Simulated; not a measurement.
Band offsets of YN less CaO at a (001) junction, both in the rock salt type on the lattice of CaO, plain interfaces, from a 14/6 superlattice relaxed at PBE. Every level ran on that geometry; hybrids on coarser meshes.

Values marked by level come from PBE (plane waves to 420 eV, PAW); HSE06 (plane waves to 420 eV, PAW). Geometries and values that name no level are of the first. No spin–orbit coupling; PBE gaps are too small against experiment. Its k-point mesh 9×9×1, Fermi–Dirac width 0.01 eV. HSE06 ran on meshes of its own (6×6×4, 5×5×1); its edges and gaps are taken over the mesh and over extra points off it, mostly where PBE has its edges.

```json
[
 {"level": "PBE", "valence offset (eV)": "+2.05", "conduction offset (eV)": "-1.49", "alignment": "type I"},
 {"level": "HSE06 edges, PBE line-up", "valence offset (eV)": "[?]", "conduction offset (eV)": "[?]", "alignment": "[?]"},
 {"level": "HSE06", "valence offset (eV)": "[?]", "conduction offset (eV)": "[?]", "alignment": "–"}
]
```

**Question.** Some entries are withheld; supply them.

**Answer.** 
- HSE06 edges, PBE line-up, valence offset (eV): +2.48
- HSE06 edges, PBE line-up, conduction offset (eV): -1.81
- HSE06 edges, PBE line-up, alignment: type I
- HSE06, valence offset (eV): +2.50
- HSE06, conduction offset (eV): -1.79

Against the last row, PBE's valence offset differs by -0.45 eV and its conduction offset by +0.30 eV (PBE less that row).
